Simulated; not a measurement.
Response to strain in CdGa2Te4

The parent structure is CdGa₂Te₄ (space group I-4, No. 82; a = 6.1049 Å, c = 11.7879 Å).

Strains are applied to the cell and any free atomic positions relax.

The values are results of PBEsol (PAW, no SOC), not measurements.

| isotropic strain (%) | band gap (eV) |
|---|---|
| -3 | 0.77 |
| -2.25 | ? |
| -1.5 | 0.96 |
| -0.75 | 1.05 |
| 0 | 1.13 |

Fit E_g = E₀ + Dε (ε in %) to the rows shown and predict the withheld row.

Least squares on the printed values gives E₀ = 1.14 eV, D = 121 meV per % of strain (largest residual 0.01 eV); this predicts 0.86 eV, and the run gives 0.87 eV, in agreement.

Spin-orbit coupling, missing from the scalar runs, can matter with Te. Whether these cells are dynamically stable was not tested.
